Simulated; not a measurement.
# N on the C site + N on the C site + N on the C site + Li on the C site + N on the C site (diamond host)

Level of theory: PBE, PAW (plane waves to 420 eV). The supercell holds 216 host sites (3×3×3 repeats of the unit cell), with a 2×2×2 shifted k-point sampling for the final energies. Site at the start: a built cluster, 2.5 Å across. Finite-size correction: monopole term and site-potential alignment. Dielectric constants: PBE linear response of the host. Host gap at this level: 4.13 eV. Finite-size and sampling errors can reach tenths of an eV here. Levels are measured in PBE's own, too narrow, gap. Spin–orbit coupling is left out. Each state is the lowest found from its start.

```
charge         moment (μB)  point group  largest move off a lattice site (Å)  image correction with alignment (eV)
------  ------------------  -----------  -----------------------------------  ------------------------------------
+1      not spin-polarised           Td                                 0.17                                  0.25
0*                quenched            –                                 0.17                                     –
−1*     not spin-polarised           Td                                 0.17                                     –
```

* At this level the carrier isn't localised at the defect: at charge 0 electrons occupy the conduction band; at charge −1 electrons occupy the conduction band. Such a state is shallow or no state of the defect, and this cell gives it no level.

Point groups are those of the whole cell at tolerances of 0.03 and 0.1 Å ("near" where only the looser one holds); none is given for unsettled states.

Starting moments that weren't kept: charge 0 began with 1 μB and ended with 0.0.

All states together cost about 70 core-minutes (a rough figure).
